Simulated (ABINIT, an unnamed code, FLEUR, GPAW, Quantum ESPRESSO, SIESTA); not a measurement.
**One structure in several programs: LiI (Fm-3m, 2 atoms in the cell)**

Self-consistent single point.

```xyz
2
Lattice="0.0000 2.9275 2.9275 2.9275 0.0000 2.9275 2.9275 2.9275 0.0000" Properties=species:S:1:pos:R:3 pbc="T T T"
Li     0.0000     0.0000     0.0000
I      2.9275     2.9275     2.9275
```

Shared settings, as the unnamed code writes them: kpoints.mp_grid.grid = 2 2 2; scf.occupations.method = fixed. Potentials and cutoffs stand in the table.

```
code                                                                                                                                model  pressure (GPa)  gap on the mesh (eV)           cutoff
----------------  -----------------------------------------------------------------------------------------------------------------------  --------------  --------------------  ---------------
FLEUR                                                                        PBE, all-electron FLAPW (FLEUR), scalar-relativistic valence               –                 4.230  Kmax 4.3 1/bohr
Quantum ESPRESSO                                                                         PBE, SSSP 1.1.2 precision (PBE) pseudopotentials            8.09                 4.141            50 Ry
SIESTA            GGA PBE, numerical atomic orbitals DZP, PseudoDojo PBE standard norm-conserving potentials (rewritten from UPF to PSML)            7.94                 4.481      grid 400 Ry
GPAW                                                                                         PBE, GPAW PAW datasets PBE (gpaw-data 1.0.1)            8.03                 4.204           600 eV
ABINIT                                                           PBE, norm-conserving pseudopotentials (PseudoDojo nc-sr-05 PBE standard)            7.93                 4.213          1007 eV
unnamed                                                                                                            PBE, default PAW files            7.89                 4.222          default
```

A dash marks a value that a program does not give, or that is left out as unsure.

Gaps are read on the mesh.

On the unnamed code's run: spin-orbit coupling is off.

The spread over the programs that give each value: pressure within 0.20 GPa; gap on the mesh within 0.340 eV.

SIESTA uses small atom-centred bases, whose incompleteness enters pressures, forces and empty levels differently from a plane-wave cutoff. FLEUR treats all electrons, but the usual bases taken here (sphere radii, linearisation, local orbitals, empty states) were not tested for convergence, so the values are no reference for the others. The unnamed code's pressure is given at a fixed set of plane waves, as the other plane-wave codes print theirs. In the gap, SIESTA (by 0.273) lies more than 0.12 eV from the median of the plane-wave programs.

On the base mesh (8 8 8) the same programs gave: the unnamed code pressure 1.97 GPa, gap on the mesh 4.377 eV; Quantum ESPRESSO pressure 1.94 GPa, gap on the mesh 4.306 eV; ABINIT pressure 1.98 GPa, gap on the mesh 4.373 eV; GPAW pressure 2.05 GPa, gap on the mesh 4.369 eV; FLEUR gap on the mesh 4.384 eV; SIESTA pressure 2.04 GPa, gap on the mesh 4.645 eV.

The values differ from the base mesh's, so the mesh still matters here: the table compares the programs at equal settings.

The starting cell comes from a database of computed structures (which also holds hypothetical and non-ambient phases and stackings), without a prior relaxation at this level. Its lattice was rescaled by a random factor within 2.5 % of one.

Left out of this page: CP2K (on another mesh); Elk (not drawn, or without a comparable value).

Keys are those of the unnamed code.
